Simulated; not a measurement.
Amorphous Si$_{20}$O$_{32}$C$_{6}$H$_{16}$, 74 atoms at 1.80 g/cm³, one PBE-relaxed geometry, zone centre. Methods: PBE, scalar-relativistic without spin-orbit coupling; r2SCAN, scalar-relativistic without spin-orbit coupling; HSE06, scalar-relativistic without spin-orbit coupling. Plane waves to 420 eV (r2SCAN 500 eV); exact exchange is cut at the cell's faces. The higher rungs were started with moments on some atoms, which died out.

Preparation: random packing, a CHGNet melt and quench, and a DFT relaxation. O atoms were pushed apart under 1.9 Å during the dynamics, to hinder bonds among them. The hot cell started wider than the set density and was brought back towards it in steps. It is the lowest in DFT energy of 2 quenches. It is a model cell: composition and starting density were chosen by hand, and all elements were melted together. No dispersion term was used. Its density started from a set value of 1.80 and ended at 1.80 g/cm³. Cooling (nominally 420 K/ps over its main leg) ran many orders faster than in experiment, which tends to leave more defects and strain. One small periodic cell is one sample of the glass; other quenches scatter about these values. The volume was held where the preparation left it and the shape relaxed, at a PBE pressure of -0.9 GPa (tension). Stress components on the final sampling reach 1.0 GPa. On a 2×2×2 Γ-centred mesh force components of up to 0.20 eV/Å stay, since the relaxation ran on the zone centre alone.

The relaxation ran on the zone centre alone. At PBE the gap is 0.47 eV on a 2×2×2 Γ-centred mesh, and the spacing at the zone centre alone 0.81 eV. Well-bonded organosilicate glass is a wide-gap insulator: so small a spacing points to defect levels in this fast-quenched cell, and isn't the gap of the material.

### Question
What zone-centre spacing does r2SCAN give, roughly?

### Answer
0.94 eV (+0.13 eV against PBE).

### Question
What zone-centre spacing does HSE06 give, roughly?

### Answer
1.45 eV (+0.64 eV against PBE).

The highest filled and the lowest empty state spread over these numbers of atoms (participation numbers): PBE: 7.3 and 6.7; r2SCAN: 6.6 and 6.0; HSE06: 5.5 and 5.7.
